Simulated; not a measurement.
# A constructed model of the (100) surface of rock-salt TaC, a layer of Al, one atom over each C (bottom of the slab: a bare face, its two planes held)

All values below come from PBE (plane waves to 420 eV, PAW).

Slab: 13 atoms, 13.3 Å thick at the start; k 12x12x1, smearing 0.1 eV, dipole-corrected; 4 atoms held, the rest relaxed; symmetry of the start imposed; no spin, no spin-orbit, no U. It is one candidate, not shown to be the stable structure of the face.

```
Property                                               Value
-----------------------------  -----------------------------
work function of the top face                        4.39 eV
energy released by relaxation                       0.093 eV
cost                           around 4 core-minutes (rough)
```
